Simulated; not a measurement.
A bare Ru wire along [0001], 10 atoms a period, relaxed period 3.952 Å, atoms relaxed at each strain.

```
strain  energy (meV a period)  axial force (nN)
------  ---------------------  ----------------
-0.015                  +29.4             -1.59
+0.015                  +29.1             +1.56
```

Method: PBE (plane waves to 420 eV, PAW). Mesh 1×1×14. No spin polarisation, so a magnetic state wasn't tested. Isolated but for its images some 11 Å away. An idealised model, cut from the bulk lattice. Only distortions within the start's symmetry and period were free. Buckling under compression is shut out by symmetry and the short period. Energies are free energies at a Fermi–Dirac width of 0.05 eV, from the unstrained cell.

Largest distance between nuclei across the axis 5.2 Å.

**Question.** Work out the axial stiffness dF/dε in two ways, and what it means for a modulus.

**Answer.** From the forces: (+1.56 − (-1.59))/0.030 = 105 nN. From the energies: (E₊ + E₋)/(ε² c) = 0.0585 eV/(0.015² × 3.952 Å) = 65.8 eV/Å = 105 nN. The two agree to within 1 %. A modulus needs an area, which is a convention at this size: a disc as wide as the nuclei (5.2 Å) gives 494 GPa, one 2.5 Å wider 225 GPa.
